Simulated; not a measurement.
System: interstitial Be in 3C silicon carbide (charge state +2). The step: Be moves alone to another site; the atom moves 3.10 Å along (0.00, 0.50, 0.50) of the unit cell; the moving atom starts with neighbours 4 C at 1.84; 6 Si at 2.30 Å and ends with 4 C at 1.84; 6 Si at 2.30 Å. DFT values are from the program (plane-wave PAW, 420 eV unless said) in a cell of 64 host sites, spin-restricted, static, with no finite-size correction. The charge state is imposed; whether it is stable for some Fermi level was not computed. Sites that were not tried may lie lower. For the PBE band: the program found a first-order saddle point.

```
Level                                                                           Forward barrier (eV)  Cost of the band or of the saddle's single point
------------------------------------------------------------------------------  --------------------  ------------------------------------------------
CHGNet universal potential (has no charge state), its own band                                  1.60                                                 -
PBE, a 2×2×2 k-point mesh shifted by half a step, band relaxed                                  2.45                     very roughly 100 core-minutes
PBE, a 3×3×3 k-point mesh shifted by half a step, same geometries                               2.45                     very roughly 2.5 core-minutes
r2SCAN at 500 eV, a 2×2×2 k-point mesh shifted by half a step, same geometries                   ___            about 90 core-seconds (a rough figure)
```

Question: Some entries are withheld; supply them.

Answer: 
- r2SCAN at 500 eV, a 2×2×2 k-point mesh shifted by half a step, same geometries, Forward barrier (eV): 2.61

The program is a first-principles code.
